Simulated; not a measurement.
A structure of InN (wurtzite start, 16-atom cell) (held in this type by symmetry, stable or not) off equilibrium:

```yaml
crystal:
  lattice:
    - [7.16000, 0.00000, 0.00000]
    - [0.00000, 6.20074, 0.00000]
    - [0.00000, 0.00000, 5.79000]
  atoms:
    - { symbol: In, position: [0.00000, 0.33333, 0.00000] }
    - { symbol: In, position: [0.50000, 0.33333, 0.00000] }
    - { symbol: In, position: [0.25000, 0.83333, 0.00000] }
    - { symbol: In, position: [0.75000, 0.83333, 0.00000] }
    - { symbol: In, position: [0.25000, 0.16667, 0.50000] }
    - { symbol: In, position: [0.75000, 0.16667, 0.50000] }
    - { symbol: In, position: [0.50000, 0.66667, 0.50000] }
    - { symbol: In, position: [0.00000, 0.66667, 0.50000] }
    - { symbol: N, position: [0.00000, 0.33333, 0.37600] }
    - { symbol: N, position: [0.50000, 0.33333, 0.37600] }
    - { symbol: N, position: [0.25000, 0.83333, 0.37600] }
    - { symbol: N, position: [0.75000, 0.83333, 0.37600] }
    - { symbol: N, position: [0.25000, 0.16667, 0.87600] }
    - { symbol: N, position: [0.75000, 0.16667, 0.87600] }
    - { symbol: N, position: [0.50000, 0.66667, 0.87600] }
    - { symbol: N, position: [0.00000, 0.66667, 0.87600] }
```

These are PBE (plane waves to 420 eV, PAW) values and carry that method's errors. No spin–orbit coupling. Its k-point mesh 3×4×4, Fermi–Dirac width 0.01 eV.

Question: What forces act on the atoms (eV/Å, in the order given), and what is the pressure?

Answer: 
```json
[
 {"atom": "In1", "Fx": "0.000", "Fy": "0.000", "Fz": "-0.125"},
 {"atom": "In2", "Fx": "0.000", "Fy": "0.000", "Fz": "-0.125"},
 {"atom": "In3", "Fx": "0.000", "Fy": "0.000", "Fz": "-0.125"},
 {"atom": "In4", "Fx": "0.000", "Fy": "0.000", "Fz": "-0.125"},
 {"atom": "In5", "Fx": "0.000", "Fy": "0.000", "Fz": "-0.125"},
 {"atom": "In6", "Fx": "0.000", "Fy": "0.000", "Fz": "-0.125"},
 {"atom": "In7", "Fx": "0.000", "Fy": "0.000", "Fz": "-0.125"},
 {"atom": "In8", "Fx": "0.000", "Fy": "0.000", "Fz": "-0.125"},
 {"atom": "N9", "Fx": "0.000", "Fy": "0.000", "Fz": "0.125"},
 {"atom": "N10", "Fx": "0.000", "Fy": "0.000", "Fz": "0.125"},
 {"atom": "N11", "Fx": "0.000", "Fy": "0.000", "Fz": "0.125"},
 {"atom": "N12", "Fx": "0.000", "Fy": "0.000", "Fz": "0.125"},
 {"atom": "N13", "Fx": "0.000", "Fy": "0.000", "Fz": "0.125"},
 {"atom": "N14", "Fx": "0.000", "Fy": "0.000", "Fz": "0.125"},
 {"atom": "N15", "Fx": "0.000", "Fy": "0.000", "Fz": "0.125"},
 {"atom": "N16", "Fx": "0.000", "Fy": "0.000", "Fz": "0.125"}
]
```

Pressure: 0.03 GPa.
